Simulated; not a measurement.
Step 2 of the relaxation of Se on the Si site in silicon, charge +2: positions (Å) and forces (eV/Å). All values below come from PBE, PAW (plane waves to 420 eV). Γ-point k-points, no spin polarisation. The relaxation began from host sites, with small random moves.

```
216
Lattice="16.4100 0.0000 0.0000 0.0000 16.4100 0.0000 0.0000 0.0000 16.4100" Properties=species:S:1:pos:R:3:forces:R:3 pbc="T T T"
Se    -0.0044    -0.0052     0.0256   -0.0176    0.0518   -0.1699
Si    -0.0575     2.7606     2.7517    0.1701   -0.2078   -0.0903
Si     1.4502     1.4339     1.4442    0.0259    0.3268    0.2155
Si     1.3721     4.0909     4.0913    0.0344    0.1181    0.1121
Si     2.7623    -0.0277     2.7651   -0.0474   -0.0985   -0.0926
Si     2.7523     2.7547    -0.0461    0.0147   -0.0743    0.1202
Si     4.1049     1.3943     4.1012    0.0571   -0.0372    0.0878
Si     4.0969     4.1071     1.3891    0.0121   -0.0095   -0.0684
Si    -0.0048    -0.0060     5.4941    0.0432    0.0384   -0.0256
Si    -0.0035     2.7405     8.2027    0.0479   -0.0255    0.0184
Si     1.3688     1.3677     6.8445   -0.0402    0.0228   -0.0002
Si     1.3664     4.1037     9.5712    0.0006   -0.0111    0.0159
Si     2.7345     0.0009     8.2018    0.0106   -0.0136    0.0481
Si     2.7296     2.7363     5.4789    0.0129    0.0193   -0.0376
Si     4.1022     1.3692     9.5661    0.0128   -0.0311   -0.0001
Si     4.1014     4.1085     6.8416   -0.0124   -0.0020   -0.0140
Si    -0.0010     0.0033    10.9199   -0.0153   -0.0287    0.0501
Si     0.0447     2.7647    13.6407   -0.1299   -0.0976    0.1662
Si     1.3684     1.3671    12.2833    0.0746   -0.0326   -0.0128
Si     1.3734     4.1345    15.0355   -0.0323    0.0040   -0.0033
Si     2.7540     0.0404    13.6736   -0.0531   -0.1229   -0.0865
Si     2.7472     2.7401    10.9310   -0.0469    0.0356   -0.0015
Si     4.1432     1.3732    15.0345   -0.0544    0.0416    0.0553
Si     4.1124     4.1123    12.2943   -0.0372   -0.0323    0.0274
Si    -0.0030     5.4924    -0.0068    0.0300   -0.0273    0.0325
Si    -0.0027     8.2023     2.7386    0.0048    0.0217    0.0059
Si     1.3685     6.8444     1.3706    0.0041    0.0011   -0.0121
Si     1.3637     9.5724     4.1049    0.0170    0.0084   -0.0151
Si     2.7309     5.4831     2.7440   -0.0230   -0.0707   -0.0447
Si     2.7396     8.2052     0.0022   -0.0334   -0.0279   -0.0271
Si     4.1019     6.8429     4.1080    0.0330    0.0102    0.0199
Si     4.1022     9.5698     1.3652    0.0302    0.0330    0.0391
Si    -0.0044     5.4615     5.4617    0.0102    0.0168    0.0146
Si    -0.0003     8.2055     8.2017    0.0074   -0.0086    0.0296
Si     1.3676     6.8327     6.8299    0.0023    0.0187    0.0285
Si     1.3697     9.5759     9.5783   -0.0294   -0.0456   -0.0187
Si     2.7343     5.4722     8.2083   -0.0152    0.0268   -0.0296
Si     2.7358     8.2101     5.4706   -0.0441   -0.0432    0.0184
Si     4.1057     6.8395     9.5708   -0.0072   -0.0062   -0.0184
Si     4.1040     9.5669     6.8403   -0.0062    0.0525   -0.0034
Si     0.0019     5.4689    10.9423   -0.0041   -0.0021   -0.0105
Si     0.0004     8.2065    13.6690    0.0067   -0.0368    0.0252
Si     1.3684     6.8370    12.3079    0.0027    0.0134   -0.0300
Si     1.3677     9.5616    15.0418    0.0321    0.0133    0.0003
Si     2.7542     5.4836    13.6636   -0.0398   -0.0157    0.0032
Si     2.7374     8.2007    10.9385   -0.0260    0.0358    0.0044
Si     4.1083     6.8441    15.0418   -0.0147    0.0002    0.0112
Si     4.1045     9.5691    12.3041   -0.0096   -0.0011   -0.0362
Si     0.0005    10.9181     0.0023   -0.0121    0.0380    0.0092
Si     0.0568    13.6553     2.7628   -0.2164   -0.0063   -0.0565
Si     1.3746    12.2757     1.3729   -0.0261    0.0210   -0.0411
Si     1.3749    15.0387     4.1407    0.0452    0.0698   -0.0374
Si     2.7492    10.9332     2.7473   -0.0195   -0.0661    0.0070
Si     2.7411    13.6619     0.0346    0.1617   -0.0637    0.0112
Si     4.1121    12.2995     4.1134   -0.0020    0.0050   -0.0414
Si     4.1348    15.0433     1.3665   -0.1224   -0.0116    0.0251
Si     0.0025    10.9464     5.4690   -0.0231   -0.0126    0.0015
Si    -0.0023    13.6716     8.2065   -0.0103   -0.0007    0.0090
Si     1.3669    12.3050     6.8447    0.0118   -0.0252   -0.0053
Si     1.3675    15.0398     9.5654    0.0153    0.0048   -0.0121
Si     2.7370    10.9353     8.2084   -0.0024    0.0038   -0.0162
Si     2.7489    13.6579     5.4834   -0.0340    0.0398    0.0318
Si     4.1104    12.3019     9.5672   -0.0263   -0.0081   -0.0008
Si     4.1001    15.0429     6.8405    0.0544   -0.0231   -0.0135
Si    -0.0066    10.9443    10.9452    0.0279   -0.0022   -0.0246
Si    -0.0220    13.6661    13.6565   -0.1215   -0.1032    0.0872
Si     1.3849    12.3048    12.3095   -0.0013    0.0021   -0.0776
Si     1.4353    14.9682    14.9845    0.1826   -0.0255   -0.2223
Si     2.7332    10.9275    13.6737    0.0098    0.0178    0.0138
Si     2.7367    13.6713    10.9251   -0.0253   -0.0154    0.0498
Si     4.1046    12.3090    15.0142   -0.0354    0.0137    0.1332
Si     4.1006    15.0231    12.3020   -0.0271    0.0904    0.0496
Si     5.4918    -0.0038    -0.0056   -0.0087    0.0548    0.0280
Si     5.4831     2.7391     2.7334   -0.0522    0.0214   -0.0073
Si     6.8446     1.3704     1.3688    0.0081   -0.0182   -0.0248
Si     6.8363     4.1095     4.1096    0.0302   -0.0017   -0.0105
Si     8.2060    -0.0001     2.7345   -0.0232   -0.0089   -0.0047
Si     8.2040     2.7391    -0.0013   -0.0182    0.0049    0.0140
Si     9.5665     1.3666     4.1007    0.0336    0.0186    0.0602
Si     9.5660     4.1035     1.3707    0.0018    0.0405   -0.0117
Si     5.4623    -0.0088     5.4579    0.0116    0.0499    0.0368
Si     5.4672     2.7358     8.2010    0.0490    0.0051   -0.0028
Si     6.8287     1.3670     6.8282    0.0225   -0.0245    0.0347
Si     6.8407     4.1038     9.5685   -0.0443   -0.0372   -0.0086
Si     8.2019    -0.0003     8.2022   -0.0247   -0.0056   -0.0115
Si     8.2026     2.7372     5.4719   -0.0096   -0.0168   -0.0081
Si     9.5701     1.3679     9.5735   -0.0060    0.0199   -0.0242
Si     9.5655     4.1074     6.8407    0.0090   -0.0275    0.0037
Si     5.4612     0.0041    10.9410    0.0274   -0.0066   -0.0076
Si     5.4848     2.7516    13.6562    0.0013   -0.0432    0.0153
Si     6.8411     1.3671    12.3011   -0.0266    0.0116   -0.0257
Si     6.8397     4.1048    15.0403   -0.0050    0.0324    0.0221
Si     8.2045     0.0023    13.6672   -0.0010   -0.0185    0.0094
Si     8.2045     2.7387    10.9371    0.0100   -0.0405   -0.0201
Si     9.5599     1.3707    15.0394    0.0246    0.0039   -0.0203
Si     9.5686     4.1061    12.3016   -0.0068    0.0178    0.0292
Si     5.4597     5.4642    -0.0051    0.0561    0.0153    0.0367
Si     5.4680     8.2056     2.7367   -0.0062   -0.0120   -0.0254
Si     6.8282     6.8372     1.3680    0.0321   -0.0337   -0.0087
Si     6.8364     9.5687     4.1027    0.0249   -0.0088    0.0068
Si     8.2013     5.4742     2.7390   -0.0430   -0.0086   -0.0486
Si     8.2020     8.2019    -0.0016    0.0274    0.0198    0.0078
Si     9.5659     6.8366     4.1046    0.0252    0.0343   -0.0036
Si     9.5733     9.5756     1.3697   -0.0211   -0.0238   -0.0398
Si     5.4701     5.4761     5.4763   -0.0355   -0.0230   -0.0302
Si     5.4726     8.2051     8.2035   -0.0144   -0.0198    0.0129
Si     6.8388     6.8390     6.8396    0.0171    0.0117    0.0091
Si     6.8403     9.5702     9.5665   -0.0034   -0.0003    0.0365
Si     8.2028     5.4733     8.2097    0.0174    0.0102   -0.0356
Si     8.2056     8.2055     5.4720   -0.0283   -0.0089   -0.0187
Si     9.5715     6.8402     9.5730   -0.0009   -0.0100   -0.0159
Si     9.5720     9.5713     6.8353    0.0101   -0.0059    0.0293
Si     5.4784     5.4752    10.9310   -0.0002    0.0206    0.0012
Si     5.4694     8.2092    13.6722    0.0513    0.0054    0.0222
Si     6.8368     6.8432    12.3043    0.0141   -0.0163    0.0151
Si     6.8346     9.5782    15.0408    0.0005   -0.0257    0.0038
Si     8.2028     5.4736    13.6727    0.0101   -0.0056   -0.0170
Si     8.2066     8.2049    10.9370   -0.0397    0.0090   -0.0002
Si     9.5752     6.8283    15.0413    0.0121    0.0432    0.0288
Si     9.5683     9.5695    12.3040    0.0441    0.0136    0.0130
Si     5.4633    10.9465     0.0034   -0.0024   -0.0250   -0.0634
Si     5.4764    13.6609     2.7413    0.0320    0.0175   -0.0108
Si     6.8387    12.3033     1.3635   -0.0068   -0.0027    0.0413
Si     6.8387    15.0406     4.0961    0.0046   -0.0159    0.0330
Si     8.2016    10.9367     2.7371    0.0246    0.0129   -0.0260
Si     8.1999    13.6705    -0.0032    0.0171    0.0078   -0.0073
Si     9.5696    12.3047     4.1042   -0.0077   -0.0346    0.0054
Si     9.5617    15.0369     1.3664   -0.0129   -0.0154    0.0188
Si     5.4782    10.9314     5.4759   -0.0347   -0.0051    0.0107
Si     5.4710    13.6699     8.2017    0.0129    0.0422   -0.0104
Si     6.8406    12.3027     6.8366    0.0035    0.0339    0.0030
Si     6.8290    15.0398     9.5738    0.0417    0.0068   -0.0230
Si     8.2053    10.9362     8.2016    0.0071    0.0124   -0.0003
Si     8.2040    13.6721     5.4677    0.0022    0.0393    0.0160
Si     9.5691    12.3052     9.5662    0.0237    0.0060    0.0054
Si     9.5751    15.0436     6.8297   -0.0204   -0.0114    0.0292
Si     5.4732    10.9357    10.9361   -0.0025   -0.0066    0.0113
Si     5.4826    13.6758    13.6666   -0.0299   -0.0116   -0.0120
Si     6.8433    12.3005    12.3004   -0.0122    0.0125   -0.0004
Si     6.8457    15.0407    15.0329    0.0128   -0.0167    0.0070
Si     8.2054    10.9377    13.6710   -0.0020   -0.0081    0.0379
Si     8.2031    13.6708    10.9337   -0.0214    0.0243   -0.0189
Si     9.5682    12.3062    15.0421    0.0067   -0.0051   -0.0364
Si     9.5643    15.0414    12.3004    0.0138    0.0246   -0.0258
Si    10.9127    -0.0024    -0.0021    0.0662    0.0088    0.0070
Si    10.9274     2.7507     2.7485   -0.0343   -0.0413   -0.0086
Si    12.2688     1.3698     1.3745    0.0502   -0.0168   -0.0766
Si    12.2952     4.1101     4.1133    0.0329   -0.0018   -0.0006
Si    13.6531     0.0487     2.7586    0.1389   -0.0940   -0.0669
Si    13.6552     2.7389     0.0299    0.0355    0.0820    0.1210
Si    15.0347     1.3770     4.1522    0.0100   -0.0408   -0.1667
Si    15.0335     4.1406     1.3673   -0.0600   -0.0935   -0.0927
Si    10.9465     0.0044     5.4640   -0.0327    0.0038    0.0001
Si    10.9335     2.7379     8.2049   -0.0401   -0.0001    0.0343
Si    12.2991     1.3704     6.8470    0.0113   -0.0337   -0.0361
Si    12.3001     4.1050     9.5698    0.0144    0.0140   -0.0097
Si    13.6679     0.0008     8.2087   -0.0010    0.0026   -0.0033
Si    13.6574     2.7492     5.4893   -0.0155    0.0077    0.0210
Si    15.0396     1.3719     9.5634   -0.0180    0.0104    0.0118
Si    15.0414     4.1048     6.8419   -0.0215    0.0588   -0.0122
Si    10.9385    -0.0018    10.9406    0.0112   -0.0084    0.0000
Si    10.9291     2.7344    13.6739    0.0278    0.0019   -0.0051
Si    12.3056     1.3825    12.3049    0.0055   -0.0973    0.0471
Si    12.3123     4.0930    15.0292   -0.0879    0.0787   -0.0038
Si    13.6547    -0.0575    13.6632   -0.0052    0.2022   -0.0380
Si    13.6716     2.7354    10.9319    0.0209    0.0090    0.0064
Si    14.9577     1.4501    14.9544   -0.0172    0.0693   -0.1795
Si    15.0239     4.1076    12.3053    0.0008    0.0345   -0.0492
Si    10.9465     5.4604     0.0076   -0.0194    0.0216   -0.0386
Si    10.9332     8.2033     2.7375   -0.0069    0.0287    0.0063
Si    12.3024     6.8432     1.3707   -0.0100   -0.0289   -0.0198
Si    12.3003     9.5679     4.1083    0.0090   -0.0020   -0.0357
Si    13.6574     5.4806     2.7485    0.0078    0.0211   -0.0141
Si    13.6698     8.2073     0.0031   -0.0304    0.0027   -0.0142
Si    15.0388     6.8389     4.1042    0.0052   -0.0006    0.0341
Si    15.0375     9.5641     1.3720    0.0266   -0.0033    0.0030
Si    10.9296     5.4778     5.4782    0.0291    0.0055    0.0084
Si    10.9375     8.2048     8.2060   -0.0136    0.0066   -0.0230
Si    12.3065     6.8425     6.8416   -0.0190   -0.0190   -0.0294
Si    12.3045     9.5682     9.5690    0.0273    0.0057    0.0247
Si    13.6707     5.4732     8.2051    0.0204   -0.0260    0.0190
Si    13.6723     8.2080     5.4729    0.0299   -0.0115    0.0061
Si    15.0386     6.8343     9.5737    0.0365    0.0310   -0.0292
Si    15.0418     9.5778     6.8348   -0.0081   -0.0186    0.0225
Si    10.9366     5.4737    10.9372    0.0038   -0.0370    0.0100
Si    10.9371     8.2049    13.6748   -0.0299   -0.0393   -0.0106
Si    12.3011     6.8354    12.3058    0.0370    0.0437    0.0121
Si    12.3041     9.5693    15.0395   -0.0076    0.0035    0.0390
Si    13.6751     5.4782    13.6813   -0.0275   -0.0208   -0.0354
Si    13.6739     8.2019    10.9375   -0.0292   -0.0205    0.0044
Si    15.0359     6.8523    15.0396    0.0245   -0.0121   -0.0056
Si    15.0451     9.5637    12.3020   -0.0428    0.0455   -0.0082
Si    10.9427    10.9449    -0.0054    0.0052   -0.0183    0.0349
Si    10.9292    13.6737     2.7347    0.0748    0.0219   -0.0237
Si    12.3135    12.3075     1.3811   -0.1494   -0.0899    0.0476
Si    12.3127    15.0335     4.0957   -0.0917   -0.0437    0.0762
Si    13.6726    10.9280     2.7359    0.0041    0.0379    0.0309
Si    13.6506    13.6420    -0.0368    0.1323    0.1826   -0.0189
Si    15.0225    12.3076     4.1066    0.1080   -0.0188   -0.0366
Si    14.9722    14.9604     1.4510   -0.2470   -0.1601    0.1960
Si    10.9390    10.9381     5.4720   -0.0244    0.0197   -0.0258
Si    10.9377    13.6745     8.2025   -0.0207    0.0135   -0.0142
Si    12.3019    12.3050     6.8371    0.0333    0.0020    0.0326
Si    12.3038    15.0407     9.5720   -0.0055   -0.0067    0.0203
Si    13.6715    10.9378     8.2066   -0.0003    0.0001   -0.0472
Si    13.6745    13.6763     5.4769   -0.0370    0.0264   -0.0027
Si    15.0377    12.3053     9.5703    0.0258   -0.0106    0.0119
Si    15.0358    15.0405     6.8494   -0.0181   -0.0298    0.0051
Si    10.9351    10.9338    10.9309   -0.0421   -0.0197    0.0016
Si    10.9246    13.6640    13.6539   -0.0264   -0.0524    0.0457
Si    12.2981    12.2943    12.2992    0.0316    0.0338    0.0288
Si    12.2659    15.0302    15.0368    0.0809   -0.0025    0.1018
Si    13.6650    10.9243    13.6612    0.0114   -0.0107   -0.0088
Si    13.6634    13.6606    10.9358    0.0079    0.0388   -0.0291
Si    15.0406    12.2706    15.0358    0.0677    0.1150   -0.0209
Si    15.0439    15.0374    12.2826    0.0114    0.0024   -0.0405
```

The cell's energy here lies 0.068 eV above the relaxed end, reached after 4 steps.
